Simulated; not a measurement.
A 65-atom cell of Zn interstitial in zinc-blende GaSb, charge 0, off equilibrium (a step of a relaxation). Computed with PBE, PAW (plane waves to 420 eV). 2×2×2 shifted k-points, no spin polarisation. The relaxation began from host sites, with small random moves. Other starts of this defect can end lower.

```
65
Lattice="12.425 0.000 0.000 0.000 0.000 -12.425 0.000 12.425 0.000" Properties=species:S:1:pos:R:3 pbc="T T T"
Ga    -0.034    -0.025     0.015
Ga    -0.022     3.138    -3.120
Ga     3.145     3.155     0.046
Ga     3.157    -0.045    -3.164
Sb     1.579     4.728    -1.497
Sb     1.594     1.531    -4.691
Sb     4.689     1.541    -1.594
Sb     4.676     4.668    -4.679
Ga    -0.015     6.220     0.015
Ga    -0.025     9.281    -3.138
Ga     3.138     9.285     0.030
Ga     3.124     6.228    -3.127
Sb     1.561    10.819    -1.563
Sb     1.549     7.756    -4.687
Sb     4.677     7.746    -1.551
Sb     4.729    10.813    -4.731
Ga    -0.017    -0.025    -6.242
Ga    -0.023     3.129    -9.296
Ga     3.133     3.130    -6.241
Ga     3.126    -0.022    -9.295
Sb     1.552     4.670    -7.772
Sb     1.554     1.581   -10.848
Sb     4.672     1.544    -7.766
Sb     4.715     4.721   -10.822
Ga    -0.026     6.207    -6.216
Ga    -0.019     9.308    -9.315
Ga     3.108     9.300    -6.226
Ga     3.108     6.236    -9.298
Sb     1.554    10.836    -7.767
Sb     1.549     7.762   -10.868
Sb     4.663     7.766    -7.774
Sb     4.664    10.867   -10.855
Ga     6.239    -0.028     0.018
Ga     6.244     3.132    -3.129
Ga     9.289     3.135     0.038
Ga     9.286    -0.031    -3.138
Sb     7.780     4.671    -1.549
Sb     7.770     1.560    -4.667
Sb    10.737     1.565    -1.555
Sb    10.852     4.672    -4.660
Ga     6.242     6.223     0.006
Ga     6.232     9.295    -3.116
Ga     9.313     9.310     0.019
Ga     9.320     6.217    -3.129
Sb     7.760    10.848    -1.546
Sb     7.768     7.768    -4.660
Sb    10.853     7.757    -1.547
Sb    10.858    10.852    -4.682
Ga     6.236    -0.008    -6.231
Ga     6.235     3.112    -9.301
Ga     9.318     3.127    -6.213
Ga     9.318    -0.019    -9.316
Sb     7.775     4.659    -7.772
Sb     7.758     1.535   -10.849
Sb    10.848     1.545    -7.763
Sb    10.855     4.663   -10.866
Ga     6.225     6.214    -6.218
Ga     6.226     9.311    -9.315
Ga     9.315     9.304    -6.225
Ga     9.323     6.218    -9.309
Sb     7.773    10.878    -7.776
Sb     7.768     7.761   -10.865
Sb    10.875     7.770    -7.749
Sb    10.862    10.857   -10.863
Zn     1.554     1.515    -1.537
```

Question: Which atoms (counted from 1) feel the largest forces, and how much energy is released by the end of this relaxation?

Answer: 
```csv
atom,Fx,Fy,Fz,size (eV/Å)
Sb39,0.61,-0.07,-0.02,0.61
Sb5,-0.09,-0.27,-0.39,0.49
Sb6,-0.30,0.16,-0.06,0.34
```
Relaxation lowers the energy by 0.12 eV.
